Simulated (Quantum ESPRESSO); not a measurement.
# Quantum ESPRESSO run on Cr₃SnN (Pm-3m, 5 atoms in the cell): self-consistent single point

Computed with PBEsol, SSSP 1.1.2 efficiency (PBE) pseudopotentials (plane waves; Quantum ESPRESSO 7.5).

The input file:

```fortran
&control
  calculation = 'scf'
  prefix = 'pwscf'
  outdir = './work'
  pseudo_dir = './'
  tprnfor = .true.
  tstress = .true.
/
&system
  ibrav = 1
  A = 3.9368900000
  nat = 5
  ntyp = 3
  ecutwfc = 50
  ecutrho = 400
  occupations = 'smearing'
  smearing = 'gauss'
  degauss = 0.0073499
  nspin = 2
  starting_magnetization(1) = 0.214
  input_dft = 'pbesol'
/
&electrons
  conv_thr = 1e-10
  mixing_beta = 0.3
/
ATOMIC_SPECIES
Cr    51.9961  cr_pbe_v1.5.uspp.F.UPF
Sn   118.7100  Sn_pbe_v1.uspp.F.UPF
N     14.0070  N.pbe-n-radius_5.UPF
ATOMIC_POSITIONS angstrom
Cr    1.9684450000    0.0000000000    1.9684450000
Cr    0.0000000000    1.9684450000    1.9684450000
Cr    1.9684450000    1.9684450000    0.0000000000
Sn    0.0000000000    0.0000000000    0.0000000000
N     1.9684450000    1.9684450000    1.9684450000
K_POINTS automatic
7 7 7  0 0 0
```

Output (repeated stretches shortened):

```
     G-vector sticks info
     --------------------
     sticks:   dense  smooth     PW     G-vecs:    dense   smooth      PW
     Sum        1757     877    261                55515    19597    3191

     bravais-lattice index     =            1
     lattice parameter (alat)  =       7.4396  a.u.
     unit-cell volume          =     411.7716 (a.u.)^3
     number of atoms/cell      =            5
     number of atomic types    =            3
     number of electrons       =        61.00
     number of Kohn-Sham states=           37
     kinetic-energy cutoff     =      50.0000  Ry
     charge density cutoff     =     400.0000  Ry
     scf convergence threshold =      1.0E-10
     mixing beta               =       0.3000
     number of iterations used =            8  plain     mixing
     Exchange-correlation= PBESOL
                           (   1   4  10   8   0   0   0)

     crystal axes: (cart. coord. in units of alat)
               a(1) = (   1.000000   0.000000   0.000000 )
               a(2) = (   0.000000   1.000000   0.000000 )
               a(3) = (   0.000000   0.000000   1.000000 )

     reciprocal axes: (cart. coord. in units 2 pi/alat)
               b(1) = (  1.000000  0.000000  0.000000 )
               b(2) = (  0.000000  1.000000  0.000000 )
               b(3) = (  0.000000  0.000000  1.000000 )

     ./cr_pbe_v1.5.uspp.F.UPF
     Pseudo is Ultrasoft + core correction, Zval = 14.0
     Using radial grid of  857 points,  6 beta functions with:
     Q(r) pseudized with  8 coefficients,  rinner =    0.950   0.950   0.950
                                                       0.950   0.950

     ./Sn_pbe_v1.uspp.F.UPF
     Pseudo is Ultrasoft + core correction, Zval = 14.0
     Using radial grid of  891 points,  6 beta functions with:
     Q(r) pseudized with  6 coefficients,  rinner =    1.200   1.200   1.200
                                                       1.200   1.200

   [... lines left out ...]
     Sn              0.000
     N               0.000

     48 Sym. Ops., with inversion, found

   Cartesian axes

     site n.     atom                  positions (alat units)
         1        Cr     tau(   1) = (   0.5000000   0.0000000   0.5000000  )
         2        Cr     tau(   2) = (   0.0000000   0.5000000   0.5000000  )
         3        Cr     tau(   3) = (   0.5000000   0.5000000   0.0000000  )
         4        Sn     tau(   4) = (   0.0000000   0.0000000   0.0000000  )
         5        N      tau(   5) = (   0.5000000   0.5000000   0.5000000  )

     number of k points=    20  Gaussian smearing, width (Ry)=  0.0073
                       cart. coord. in units 2pi/alat
        k(    1) = (   0.0000000   0.0000000   0.0000000), wk =   0.0029155
        k(    2) = (   0.0000000   0.0000000   0.1428571), wk =   0.0174927
        k(    3) = (   0.0000000   0.0000000   0.2857143), wk =   0.0174927
   [... 17 lines left out ...]

     Dense  grid:    55515 G-vectors     FFT dimensions: (  48,  48,  48)

     Smooth grid:    19597 G-vectors     FFT dimensions: (  36,  36,  36)

     Initial potential from superposition of free atoms

     starting charge      56.9999, renormalised to      61.0000

     negative rho (up, down):  2.276E-03 1.470E-03
     Self-consistent Calculation

     iteration #  1     ecut=    50.00 Ry     beta= 0.30
     Davidson diagonalization with overlap
     ethr =  1.00E-02,  avg # of iterations =  3.8

     negative rho (up, down):  2.362E-03 2.108E-03

     total energy              =    -707.58534765 Ry
     estimated scf accuracy    <       7.59028801 Ry

     total magnetization       =     2.39 Bohr mag/cell
     absolute magnetization    =     2.81 Bohr mag/cell

     iteration #  2     ecut=    50.00 Ry     beta= 0.30
     Davidson diagonalization with overlap
     ethr =  1.00E-02,  avg # of iterations =  3.6

     negative rho (up, down):  1.721E-03 2.416E-03

     total energy              =    -708.71788479 Ry
     estimated scf accuracy    <       0.63229401 Ry

     total magnetization       =     5.63 Bohr mag/cell
     absolute magnetization    =     6.17 Bohr mag/cell

     iteration #  3     ecut=    50.00 Ry     beta= 0.30
     Davidson diagonalization with overlap
     ethr =  1.04E-03,  avg # of iterations =  3.0

   [... lines left out ...]

   [... 28 blocks of this kind left out ...]

     iteration # 32     ecut=    50.00 Ry     beta= 0.30
     Davidson diagonalization with overlap
     ethr =  1.24E-12,  avg # of iterations =  4.8

     negative rho (up, down):  1.048E-03 2.407E-03

     total energy              =    -708.83205400 Ry
     estimated scf accuracy    <          1.6E-10 Ry

     total magnetization       =     2.35 Bohr mag/cell
     absolute magnetization    =     2.58 Bohr mag/cell

     iteration # 33     ecut=    50.00 Ry     beta= 0.30
     Davidson diagonalization with overlap
     ethr =  2.70E-13,  avg # of iterations =  4.3

     negative rho (up, down):  1.048E-03 2.407E-03

     Magnetic moment per site  (integrated on atomic sphere of radius R)
     atom   1 (R=0.206)  charge= 10.9482  magn=  0.6630
     atom   2 (R=0.206)  charge= 10.9482  magn=  0.6630
     atom   3 (R=0.206)  charge= 10.9482  magn=  0.6630
     atom   4 (R=0.292)  charge= 11.7996  magn= -0.0369
     atom   5 (R=0.206)  charge=  4.3435  magn= -0.0555
     End of self-consistent calculation

 ------ SPIN UP ------------

          k = 0.0000 0.0000 0.0000 (  2517 PWs)   bands (ev):

   -54.4028 -54.3327 -54.3327 -25.9488 -25.9488 -25.9488 -25.7177 -25.7177
   -25.7177 -25.6563 -25.6563 -25.6563  -3.7390  -3.7390  -3.7281  -3.7281
    -3.7281   0.5139   7.3932  12.7790  12.7790  12.7790  14.6763  14.6763
    14.6763  14.6975  14.6975  17.1773  17.1773  17.1773  17.6624  17.6624
    18.3978  18.3978  18.3978  18.7693  18.9251

          k = 0.0000 0.0000 0.1429 (  2469 PWs)   bands (ev):

   -54.3997 -54.3357 -54.3326 -25.9415 -25.9415 -25.9369 -25.7201 -25.7201
   -25.7185 -25.6712 -25.6613 -25.6613  -3.7368  -3.7300  -3.7276  -3.7268
    -3.7268   0.6159   7.5213  12.2625  12.6820  12.6820  14.4554  14.6473
    14.6473  14.7250  14.8555  17.0044  17.0044  17.0084  17.0993  17.6589
    18.6368  18.7060  18.7060  18.9147  18.9255

   [... 18 blocks of this kind left out ...]

 ------ SPIN DOWN ----------

          k = 0.0000 0.0000 0.0000 (  2517 PWs)   bands (ev):

   -53.5511 -53.4786 -53.4786 -25.2396 -25.2396 -25.2396 -24.7927 -24.7927
   -24.7927 -24.7874 -24.7874 -24.7874  -3.7507  -3.7507  -3.7370  -3.7370
    -3.7370   0.4976   7.4778  12.7822  12.7822  12.7822  15.1523  15.1523
    15.2058  15.2058  15.2058  18.1549  18.1549  18.1549  18.3938  18.3938
    18.4272  18.4272  18.4272  19.5046  19.5992

          k = 0.0000 0.0000 0.1429 (  2469 PWs)   bands (ev):

   -53.5480 -53.4818 -53.4786 -25.2349 -25.2349 -25.2324 -24.7979 -24.7960
   -24.7960 -24.7936 -24.7890 -24.7890  -3.7485  -3.7417  -3.7365  -3.7357
    -3.7357   0.5982   7.6022  12.3117  12.7031  12.7031  14.8345  15.1545
    15.1545  15.2513  15.3157  17.4360  17.7381  17.7381  18.0744  18.3907
    19.1491  19.1492  19.3507  19.3624  19.6723

   [... 18 blocks of this kind left out ...]

     the Fermi energy is    17.5242 ev

!    total energy              =    -708.83205401 Ry
     estimated scf accuracy    <          1.6E-11 Ry
     smearing contrib. (-TS)   =      -0.00302486 Ry
     internal energy E=F+TS    =    -708.82902914 Ry

     The total energy is F=E-TS. E is the sum of the following terms:
     one-electron contribution =    -231.54134613 Ry
     hartree contribution      =     155.35589684 Ry
     xc contribution           =    -119.44335588 Ry
     ewald contribution        =    -513.20022398 Ry

     total magnetization       =     2.35 Bohr mag/cell
     absolute magnetization    =     2.58 Bohr mag/cell

     convergence has been achieved in  33 iterations

     negative rho (up, down):  1.048E-03 2.407E-03

     Forces acting on atoms (cartesian axes, Ry/au):

     atom    1 type  1   force =     0.00000000    0.00000000    0.00000000
   [... zero for the other atoms too ...]

     Total force =     0.000000     Total SCF correction =     0.000000

     negative rho (up, down):  1.048E-03 2.407E-03
          total   stress  (Ry/bohr**3)                   (kbar)     P=      -89.94
  -0.00061142   0.00000000   0.00000000          -89.94        0.00        0.00
   0.00000000  -0.00061142   0.00000000            0.00      -89.94        0.00
   0.00000000   0.00000000  -0.00061142            0.00        0.00      -89.94

   JOB DONE.
```

The run converged in 33 iterations.

The starting cell comes from a database of computed structures (which also holds hypothetical and non-ambient phases and stackings), without a prior relaxation at this level. The moments shrank to a small part of their start, a low-spin state that need not be the lowest. With a pressure of about -9 GPa the cell is away from its equilibrium volume at this level.

Cost on one core of a shared machine: roughly 2 min.
